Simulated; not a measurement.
A periodic model of liquid or glassy (it is in mid-quench) Si$_{20}$P$_{2}$O$_{45}$: The frame is taken from the quench, at a set temperature of 1350 K (the ramp that ends there ran at a mean of 1928 K), run with the CHGNet potential and a short-range wall. O atoms were pushed apart under 1.9 Å during the dynamics, to hinder bonds among them. The volume is set by the preparation, not predicted. It is a model cell: composition and starting density were chosen by hand, and all elements were melted together. The stretch lasted under a few ps.

```xyz
67
Lattice="9.9528 0.0000 0.0000 0.0000 9.9528 0.0000 0.0000 0.0000 9.9528" Properties=species:S:1:pos:R:3 pbc="T T T"
Si     6.5372     7.5469     5.1360
Si     6.4099     2.3608     9.6001
Si     9.9044     2.3228     1.6401
Si     3.1856     1.0173     6.7021
Si     4.8252     9.6973     9.0862
Si     1.5470     6.5587     6.1251
Si     7.1754     3.1568     7.5380
Si     1.3210     1.8563     8.8256
Si     6.9755     3.0959     2.6424
Si     3.2447     0.2212     1.7026
Si     5.2707     2.7651     5.2326
Si     4.2885     5.6504     6.1340
Si     6.5724     6.3490     2.0822
Si     0.3557     0.8844     6.3140
Si     9.9032     3.8913     6.6163
Si     9.2671     8.5770     4.8989
Si     0.2651     4.5659     9.6783
Si     4.2706     7.5604     2.4891
Si     6.8747     7.9401     7.9462
Si     8.2091     6.7050     9.3681
P      2.7459     6.1852     8.8149
P      0.3389     0.0200     2.4095
O      4.5973     4.1880     5.7015
O      4.5424     9.1459     2.2779
O      5.7377     3.3531     8.4536
O      2.7712     1.9057     8.0039
O      1.8133     0.2626     5.8762
O      0.5513     7.7829     5.5455
O      8.4683     8.1506     8.6556
O      3.3770     9.6702     0.0141
O      3.2935     1.7698     2.3585
O      0.9846     2.2731     0.4009
O      0.6709     1.5098     3.0308
O      3.2832     7.0435     9.8595
O      8.3686     4.1014     6.9283
O      1.8000     6.9426     7.6669
O      5.7686     7.5034     3.3826
O      0.2277     2.4702     5.9070
O      6.5796     2.3363     6.2082
O      1.7101     9.2264     2.2843
O      5.1175     6.6459     1.5256
O      6.4807     2.9725     1.0912
O      6.9922     6.3335     8.3950
O      0.3724     0.8669     8.0316
O      6.1642     2.4404     3.8485
O      9.3606     5.7398     9.2736
O      4.2838     0.0417     7.4052
O      6.5568     8.7070     6.4134
O      9.4421     0.5686     1.2395
O      9.4477     9.0665     3.3211
O      3.8079     2.0614     5.3635
O      9.0006     0.1027     5.6984
O      6.9489     4.7476     2.9062
O      3.2189     6.6734     5.3736
O      9.6827     3.9888     1.0858
O      8.1592     7.4636     4.8250
O      3.0782     6.6522     3.0045
O      8.5794     2.7445     2.5661
O      7.9195     2.5314     8.8059
O      3.7144     5.3421     7.6869
O      2.1778     4.8715     9.4806
O      7.6888     6.9774     1.0748
O      5.6819     6.3856     5.8483
O      0.5154     3.4748     8.2498
O      5.6147     0.8534     9.8915
O      5.8278     8.2812     9.0358
O      0.8078     5.1203     6.0547
```

Calculation: PBE (plane waves to 420 eV, PAW). Sampling: the zone centre alone; Fermi-Dirac width 0.1 eV; no spin polarisation.

What static pressure (without the ions' kinetic part) does the frame have on this sampling and cutoff?

-1.05 GPa

Give the DFT forces beside those of the CHGNet potential, and the mean absolute difference of the components.


```
atom     Fx     Fy     Fz  Fx CHGNet  Fy CHGNet  Fz CHGNet
----  -----  -----  -----  ---------  ---------  ---------
Si1   -1.54   0.64  -1.14      -1.11       1.09      -0.90
Si2   -1.33  -1.30   1.00      -1.11      -1.08       0.64
Si3   -2.13   0.29   2.89      -2.55       0.12       2.57
Si4    0.72   0.44  -3.35       0.66       0.54      -3.69
Si5   -3.20  -1.82  -1.04      -2.43      -2.31      -1.43
Si6    2.31   2.32  -2.68       1.50       2.45      -2.39
Si7   -2.08   0.14  -2.74      -1.96       0.04      -2.81
Si8    0.22   2.32  -0.41       0.18       2.54      -0.50
Si9    1.92   2.03  -0.95       2.30       2.05      -1.18
Si10   1.61   2.08   1.80       1.42       0.06       0.77
Si11   0.45  -0.30  -0.13       0.83      -0.26       0.35
Si12  -2.18   1.26   0.80      -1.17       0.73       1.27
Si13  -0.46  -2.09   1.80       0.23      -2.42       1.71
Si14   0.10   0.16   1.02      -0.19       0.04       1.07
Si15   1.49  -1.68   1.37       1.16      -1.90       1.60
Si16   1.99   1.96   0.20       1.57       2.23       0.50
Si17   6.80  -4.02  -0.41       6.24      -3.57      -0.79
Si18  -3.87  -1.18   1.97      -1.19       0.26       1.29
Si19   1.89   0.68  -2.14       1.84       0.99      -2.33
Si20  -3.13   3.72   3.39      -3.06       3.60       3.22
P21    1.23  -1.87  -1.99       1.31      -2.10      -1.62
P22    2.63   2.59   1.06       1.79       1.62       0.97
O23    1.54  -1.29  -1.53       1.32      -0.87      -1.72
O24   -2.65   1.70  -0.80      -3.30       1.84      -0.66
O25    0.63  -0.02  -0.34       0.67      -0.09      -0.13
O26   -1.93   0.94   1.31      -1.93       0.95       1.49
O27    1.48   1.40   1.53       1.68       1.45       1.58
O28    1.37  -1.29   0.38       1.83      -1.53       0.39
O29   -0.92   0.85  -0.97      -0.61       0.86      -0.85
O30    0.45   0.87   0.24       0.15       1.09       0.77
O31   -0.05  -4.25  -2.59      -0.19      -3.34      -2.11
O32    3.29  -1.76  -3.06       3.38      -1.85      -2.45
O33   -0.27  -1.23  -1.04       0.31      -0.90      -0.98
O34    0.00   0.87  -0.95      -0.14       1.10      -1.00
O35   -1.45   1.35  -0.55      -1.61       1.56      -0.65
O36   -0.02  -0.24   2.64       0.28      -0.26       2.42
O37    5.63  -0.67   5.17       5.15      -0.87       5.09
O38    0.05   0.15  -0.34       0.20       0.13      -0.51
O39   -0.21   0.88   1.27      -0.44       0.84       1.08
O40   -0.20   1.17  -1.43       0.28       1.47      -1.42
O41    2.00  -3.03  -4.26       0.74      -2.80      -3.73
O42   -0.38   0.02   0.82      -0.72      -0.05       1.05
O43   -0.91  -1.62  -1.49      -0.87      -1.89      -1.65
O44   -0.87  -1.06  -1.43      -0.81      -1.18      -1.48
O45   -1.55   0.18   0.40      -1.78       0.14       0.20
O46    1.67   0.30  -1.52       1.78       0.22      -1.33
O47    0.94  -0.74   1.48       0.94      -0.71       1.67
O48    0.68  -2.16   0.70       0.59      -2.52       0.65
O49   -0.46  -0.74  -0.52      -0.09      -0.66      -0.22
O50   -0.62  -0.70   0.59      -0.34      -0.36       0.20
O51   -0.60  -3.98   2.71      -0.89      -4.29       2.68
O52    1.09  -1.64  -0.29       1.03      -1.65      -0.37
O53   -0.92   3.89  -1.41      -1.04       4.16      -1.39
O54   -3.26  -1.43   2.89      -3.51      -1.28       2.22
O55    0.33   0.50   0.33       0.48       0.67       0.19
O56   -2.96  -1.40  -0.23      -3.16      -1.39      -0.31
O57    0.59   1.87  -0.84      -0.36       0.84      -0.27
O58   -1.95  -1.29   0.85      -1.70      -1.38       1.00
O59    0.17  -2.36   1.76       0.08      -2.58       2.05
O60   -0.04   1.82   0.93      -0.21       2.21       0.58
O61   -4.15   0.34   0.32      -4.31       0.20       0.44
O62    1.04  -1.21  -1.12       1.10      -1.18      -0.87
O63    2.14   0.80   0.02       1.74       0.63       0.09
O64   -0.42   0.91   0.46      -0.27       0.79       0.39
O65    2.81   3.22  -1.11       2.84       3.33      -1.06
O66   -4.08   4.11   1.08      -4.58       4.50       1.29
O67   -0.50  -0.42  -0.40       0.05      -0.03      -0.67
```
(forces in eV/Å)
Mean absolute difference 0.284 eV/Å against an r.m.s. DFT component of 1.86 eV/Å.
